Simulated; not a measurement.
Effect of biaxial strain −0.50 %, plane normal [001], relaxed out of plane on ZnSe

Base system: ZnSe in the zinc blende structure (space group F-43m, No. 216; a = 5.633 Å). Axes: x, y, z lie along the cube axes.

Modification: compressive biaxial strain of 0.50 % in the plane normal to [001], as in epitaxy on a mismatched substrate; the out-of-plane cell vector and the atoms relax.

Calculations: plane-wave PAW DFT at the PBEsol level (unnamed code 420 eV), spin-orbit coupling left out. Settings: 10×10×10 k-points, 0.05 eV Fermi–Dirac smearing.

| quantity | base | changed | shift |
|---|---|---|---|
| volume per atom | 22.35 Å³ | 22.26 Å³ | -0.09 Å³ |
| space group | F-43m (No. 216) | I-4m2 (No. 119) | – |
| shortest interatomic distance | 4.610 bohr | 4.603 bohr | -0.0061 bohr |
| energy relative to the base (free energy F) | 0 meV/atom | +0.3 meV/atom | +0.3 meV/atom |
| pressure (mean of the normal stresses, compression positive) | 0.0 kbar | 2.7 kbar | +2.65 kbar |
| band gap | 1.24 eV | 1.24 eV | 0.00 eV |
| gap character | direct at Γ | direct at Γ | – |
| electron mass | 0.091 mₑ (at Γ) | 0.092 mₑ (at Γ) | – |
| valence-band top at Γ (three highest levels, from the VBM) | 0.00, 0.00, 0.00 eV | 0.00, 0.00, -0.04 eV | – |
| valley order (the lowest conduction-band minima on the path, energy above the VBM, named in the base's zone) | Γ 1.24 eV; L along ⟨111⟩ 2.48 eV | Γ 1.24 eV; L along [111] 2.47 eV | – |
| out-of-plane strain | – | +0.60 % | – |
| mean in-plane stress (compression positive) | – | +0.4 GPa | – |

Final structure (turned so that z lies along the plane normal):

```xyz
2
Lattice="3.9635 0.0000 0.0000 0.0000 3.9635 0.0000 1.9817 -1.9817 2.8335" Properties=species:S:1:pos:R:3 pbc="T T T"
Zn     0.0000     0.0000     0.0000
Se     3.9635     1.9817     1.4167
```

Cost of the whole job for the changed cell (relaxation, final SCF and bands): roughly 18 core-seconds.

Effective masses come from finite differences of ±0.01 Å⁻¹. No phonon test of stability was made. Labels are those of the standard path for the cell's own space group.
